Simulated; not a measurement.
## CsPbCl3 under a change: Cl → F

Consider CsPbCl3 in the cubic perovskite structure (space group Pm-3m, No. 221; a = 5.619 Å).

It is then changed as follows: every Cl is replaced by F; the structure is relaxed again.

Method: PBEsol (PAW; 420 eV plane waves; no spin-orbit coupling). Γ-centred 7×7×7 mesh, Fermi–Dirac width 0.05 eV, for the changed cell.

The density grows by 1.73 g/cm³, from 4.18 g/cm³ to 5.91 g/cm³ and the space group is still Pm-3m (No. 221). The shortest interatomic distance decreases by 0.402 Å to 2.407 Å and the band gap grows by 0.79 eV, from 1.83 eV to 2.62 eV. The gap character remains direct at R and the width of the top valence band goes up by 1.074 eV, from 2.48 eV to 3.56 eV. The electron mass (degenerate bands, along [100]) becomes 0.21, 0.77, 0.77 mₑ (at R) (base: 0.10, 0.83, 0.83 mₑ (at R)) and the hole mass goes from 0.17 mₑ (at R) to 0.26 mₑ along k, 0.29 mₑ across (at R).

Final structure:

```xyz
5
Lattice="4.8144 0.0000 0.0000 0.0000 4.8144 0.0000 0.0000 0.0000 4.8144" Properties=species:S:1:pos:R:3 pbc="T T T"
Cs     0.0000     0.0000     0.0000
Pb     2.4072     2.4072     2.4072
F      0.0000     2.4072     2.4072
F      2.4072     2.4072     0.0000
F      2.4072     0.0000     2.4072
```

With Pb present, leaving out spin-orbit coupling can change the band edges. Masses are band curvatures over ±0.01 Å⁻¹ around the edge. Along k means along the line from Γ to the band edge. No phonon test of stability was made. Many cubic perovskites are stable only at high temperature; tilts and polar distortions were not tested. This is not the structure that CsPbCl3 has at room temperature and ambient pressure.
